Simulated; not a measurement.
The parent structure is Ti3AlC in the anti-perovskite structure (space group Pm-3m, No. 221; a = 4.141 Å; a cell from a computed database, its experimental status unchecked).

Structures relaxed with PBEsol (PAW; 420 eV plane waves; no SOC).

Base:

Simulated powder pattern, Mo Kα, λ = 0.71073 Å (kinematic, ideal powder, no thermal factors, no anomalous dispersion; the 8 strongest lines at most, above 2 %, up to 2θ = 40°):

| 2θ (°) | I/Imax (%) | hkl |
|---|---|---|
| 9.85 | 13 | (100) |
| 17.10 | 100 | (111) |
| 19.77 | 62 | (200) |
| 22.13 | 4.6 | (210) |
| 28.10 | 40 | (220) |
| 33.07 | 37 | (311) |
| 34.59 | 13 | (222) |

It is then changed as follows: every C is replaced by Be; the structure is relaxed again.

**Question.** Predict the new powder pattern.

**Answer.** 
Simulated powder pattern, Mo Kα, λ = 0.71073 Å (kinematic, ideal powder, no thermal factors, no anomalous dispersion; the 8 strongest lines at most, above 2 %, up to 2θ = 40°):

| 2θ (°) | d (Å) | I/Imax (%) | hkl |
|---|---|---|---|
| 9.42 | 4.330 | 8.9 | (100) |
| 16.34 | 2.500 | 100 | (111) |
| 18.89 | 2.165 | 57 | (200) |
| 21.15 | 1.936 | 3.5 | (210) |
| 26.85 | 1.531 | 38 | (220) |
| 31.59 | 1.306 | 38 | (311) |
| 33.03 | 1.250 | 13 | (222) |
| 38.33 | 1.083 | 5.5 | (400) |

The indices refer to each structure's own conventional cell; one index is shown for lines that coincide.

Stability against distortions was not tested. As relaxed here, Ti3BeAl is a hypothetical phase, not in the database extracts checked. The final runs are not spin-polarised. An odd electron count without spin: Ti3BeAl and Ti3AlC. Ti3BeAl has a high density of states at the Fermi level and may be magnetic at this level.
